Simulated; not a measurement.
Input for PtTe2 on PtTe2 (PtTe2 octahedral (1T); facing Te atop Te, which symmetry holds and which is mostly a maximum against sliding):

Input:
```yaml
crystal:
  lattice:
    - [3.973479148, 0.0, 0.0]
    - [-1.986739574, 3.441133886, 0.0]
    - [0.0, 0.0, 26.66]
  atoms:
    - { symbol: Te, position: [0.6666667, 0.3333333, 0.3375844] }
    - { symbol: Pt, position: [0.0, 0.0, 0.3897224] }
    - { symbol: Te, position: [0.3333333, 0.6666667, 0.4418605] }
    - { symbol: Te, position: [0.3333333, 0.6666667, 0.5581395] }
    - { symbol: Pt, position: [0.6666667, 0.3333333, 0.6102776] }
    - { symbol: Te, position: [0.0, 0.0, 0.6624156] }
  symmetry: { detect: true }
basis:
  ecutwfc: 420
  ecutrho_ratio: 4
  xc_grid: 2
kpoints:
  mp_grid: { grid: [12, 12, 1] }
hamiltonian:
  xc: pbe
  dispersion: none
  pseudopotentials: { kind: paw }
scf:
  n_extra_bands: 20
  occupations: { method: fermi_dirac, width: 0.05 }
output:
  forces: true
  eigenstates:
    kpoints:
      - [0.0, 0.0, 0]
      - [0.333333, 0.333333, 0]
      - [-0.5, 0.0, 0]
      - [0.166667, 0.166667, 0]
    e_range: [-3, 3.5]
    localisation: true
efield:
  axis: 3
  dipole_correction: true
relax:
  f_tol: 0.012
  max_steps: 80
```

The numbers are results of PBE (plane waves to 420 eV, PAW), not measurements. No spin–orbit coupling. Its k-point mesh 12×12×1, Fermi–Dirac width 0.05 eV. A dipole correction is on.

Q: What does the end of the output print (band table and long remarks left out, numbers rounded to eight decimals)?

A: 
```
SCF converged after 9 iterations
Free energy (F): -52968.022847 eV
Harris-Foulkes:  -52968.022847 eV  (|F-HF|=3.67e-8)
Internal energy: -52968.022559 eV  (E = F + TS)
E sigma→0 (E₀):  -52968.022703 eV
Entropy (-TS):   -0.000287 eV (-0.048 meV/atom)
Fermi energy:    2.889387 eV
Dipole field:    D = -0.000117 V/Å  (p = -0.000235 e·Å, saw-weighted, corrected)
Work function:   Φ+ = 4.3735 eV   Φ− = 4.3704 eV
Levels:          The Fermi level and band energies are counted from a zero that moves with the ramp; work functions are not
--- Per-component energies (eV) ---
  E_band       = -2460.634779
  E_kinetic    = 1998.468847
  E_local      = -82374.297901  (includes V_loc(G=0)·N_el)
  E_nonlocal   = -843.456769
  E_hartree    = 40940.139438
  E_xc         = -1021.037953
  E_vxc        = -1022.535538  (∫ρ·V_xc dr)
  E_paw        = -37558.439116  (= ΣΔE_a)
  E_vpaw       = -2099.093163  (= ΣTr[D̂ρ^β])
  E_aug_tail   = -0.000314  (compensation charges beyond the density's cutoff)
  E_efield     = 0.000000  (sawtooth field / dipole correction)
  E_vefield    = 0.000000  (∫n·V_field dr)
  E_ewald      = 25890.601208
  E_smearing   = -0.000287  (= −TS)
  E_closure    = 0.000000  (closes the sum)
  Σ components = -52968.022847   (vs F -52968.022847, Δ=0.00e0)
--- Forces (eV/Å), atoms counted from 1 ---
  atom   1  Te     0.00000000     0.00000000     0.00067254
  atom   2  Pt     0.00000000    0.00000000    -0.00094269
  atom   3  Te     0.00000000     0.00000000     0.00014948
  atom   4  Te     0.00000000     0.00000000    -0.00014540
  atom   5  Pt     0.00000000     0.00000000     0.00092593
  atom   6  Te     0.00000000    0.00000000    -0.00066405
  max |Σ_I F_I| component: 4.19e-6 eV/Å
--- Relaxed structure (12 steps of the walk, 12 accepted, 0 SCFs on fresh bases) ---
  F+E_penalty+E_count = -52968.02284665 eV   max|allowed force component| = 9.420e-4 eV/Å
  atoms:
    - { symbol: Te, position: [0.66666667, 0.33333333, 0.30324398] }
    - { symbol: Pt, position: [0.0, 0.0, 0.35638310] }
    - { symbol: Te, position: [0.33333333, 0.66666667, 0.40951100] }
    - { symbol: Te, position: [0.33333333, 0.66666667, 0.59048901] }
    - { symbol: Pt, position: [0.66666667, 0.33333333, 0.64361687] }
    - { symbol: Te, position: [0.0, 0.0, 0.69675604] }
```

Cost: roughly 4 core-minutes.
